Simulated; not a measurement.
Starting structure for W on the 1x1 (110) surface of bcc Mo, one in a 2x2 cell, started at the site 'bridge Mo-Mo (span 3.2 Å)'.

```xyz
17
Lattice="5.4747 0.0000 0.0000 -1.8249 5.1616 0.0000 0.0000 0.0000 26.0000" Properties=species:S:1:pos:R:3 pbc="T T T"
Mo     0.9124     1.2904     9.7315
Mo     0.0000     3.8712     9.7315
Mo     3.6498     1.2904     9.7315
Mo     2.7373     3.8712     9.7315
Mo     0.0000     0.0000    11.8730
Mo    -0.9124     2.5808    11.8730
Mo     2.7373     0.0000    11.8730
Mo     1.8249     2.5808    11.8730
Mo     0.9124     1.2904    14.1270
Mo     0.0000     3.8712    14.1270
Mo     3.6498     1.2904    14.1270
Mo     2.7373     3.8712    14.1270
Mo     0.0000     0.0000    16.2685
Mo    -0.9124     2.5808    16.2685
Mo     2.7373     0.0000    16.2685
Mo     1.8249     2.5808    16.2685
W      0.9124     1.2904    19.1085
```

Computed with PBE (plane waves to 420 eV, PAW).

Set-up: 17 atoms, 6.5 Å thick at the start under the adsorbate (thin: gaps and levels are the slab's own); mesh 6x6x1; 0.1 eV smearing; dipole correction on; 8 atoms held, the rest relaxed; symmetry of the start imposed; spin-polarised, no spin-orbit, no U, no dispersion correction. Held atoms (counted from 1): 1, 2, 3, 4, 5, 6, 7, 8.

### Question
Which atoms move most when this structure relaxes, how far, and what energy is gained?

### Answer
the energy falls by 3.89 eV. The run ends with a moment of 0.0 μB a cell. At the end it is bonded to 4 Mo. In PBE it is, or lies within 0.03 eV of, the lowest of the starts that converged. Moves over a fifth of the largest (Å, atoms counted from 1):

```csv
atom,Δx,Δy,Δz
W17,0.00,0.00,-1.01
```

Path of the relaxation:

| step | E − E_final (eV) | largest force component (eV/Å) |
|---|---|---|
| 1 | 3.886 | 2.848 |
| 2 | 3.087 | 3.684 |
| 3 | 2.097 | 4.599 |
| 4 | 0.983 | 4.501 |
| 6 | 0.173 | 0.836 |
| 7 | 0.021 | 0.377 |
| 8 | 0.001 | 0.075 |
| 9 | 0.000 | 0.015 |
